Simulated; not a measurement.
Band offset of AlN/GaN (11-20) on AlN by the potential line-up, from a (11-20) superlattice of 7 layers of AlN and 7 of GaN (both in the wurtzite type), in-plane lattice that of AlN; the cell holds Al14N28Ga14. Offsets are the edge of GaN less that of AlN.

Values marked by level come from PBE (plane waves to 420 eV, PAW); r2SCAN (plane waves to 500 eV, PAW); HSE06 (plane waves to 420 eV, PAW); HSE06 with spin-orbit coupling (plane waves to 420 eV, PAW). Geometries and values that name no level are of the first. Values not marked SOC have no spin–orbit coupling; PBE gaps are too small against experiment. Its k-point mesh 5×5×1, Fermi–Dirac width 0.01 eV. HSE06 ran on meshes of its own (3×4×1, 4×4×6, 3×4×5); its edges and gaps are taken over the mesh and over extra points off it, mostly where PBE has its edges.

```
quantity (eV)                                          AlN    GaN
---------------------------------------------------  -----  -----
valence edge over the bulk's mean potential (HSE06)  2.729  3.869
conduction edge over the same (HSE06)                8.110  7.068
```

In the superlattice the mean electrostatic potential energy in GaN lies -0.308 eV against that in AlN (PBE).

**Question.** Work out the offsets and the type of alignment.

**Answer.** Valence: 3.869 − (2.729) + (-0.308) = +0.83 eV. Conduction: 7.068 − (8.110) + (-0.308) = -1.35 eV. The junction is type I (straddling).
